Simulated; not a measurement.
The reference is MoSi2 (space group I4/mmm, No. 139; a = 3.2017 Å, c = 7.8186 Å).

The other end (x = 1) is MoPb2 (space group I4/mmm, No. 139; a hypothetical phase, not in the database extracts checked): 22.04 Å³/atom, gap zero; this end may not be an ambient phase.

Level of theory: Kohn–Sham DFT with the r2SCAN functional, run with PAW and 500 eV plane waves, scalar-relativistic without spin-orbit coupling.

For the base:

- Shortest interatomic distance = 2.575 Å

One thing is altered: Pb replaces 50.0 % of the Si, ordered in a cell of 12 atoms (starting symmetry Amm2) and fully relaxed.

Starting cell:

```xyz
12
Lattice="-1.7582 -1.7582 -4.2936 -1.7582 -1.7582 4.2936 -7.0329 7.0329 0.0000" Properties=species:S:1:pos:R:3 pbc="T T T"
Mo     0.0000     0.0000     0.0000
Mo    -3.5164     0.0000     0.0000
Mo    -5.2747     1.7582     4.2936
Mo    -7.0329     3.5164     0.0000
Pb    -8.7911     5.2747    -1.4143
Si    -3.5164     0.0000     2.8792
Pb    -5.2747     1.7582    -1.4143
Pb    -7.0329     3.5164     2.8792
Si    -1.7582    -1.7582     1.4143
Si    -3.5164     0.0000    -2.8792
Si    -5.2747     1.7582     1.4143
Pb    -7.0329     3.5164    -2.8792
```

Q: What happens to the mixing energy and shortest interatomic distance?

A: The mixing energy is +0.26 eV/atom (to 0.01 eV only: unlike meshes or grids) (against an end that may be hypothetical); the shortest interatomic distance shrinks by 0.1027 Å, from 2.575 Å to 2.473 Å.

These are small ordered cells, not random alloys; other orderings at the same x differ. Spin-orbit coupling, missing from the scalar runs, can matter with Pb. Whether these cells are dynamically stable was not tested. All final runs are without spin polarisation. MoPb2 has a high density of states at the Fermi level and may be magnetic at this level. A zero or small gap of MoPbSi can be the functional's error rather than a property of the material.
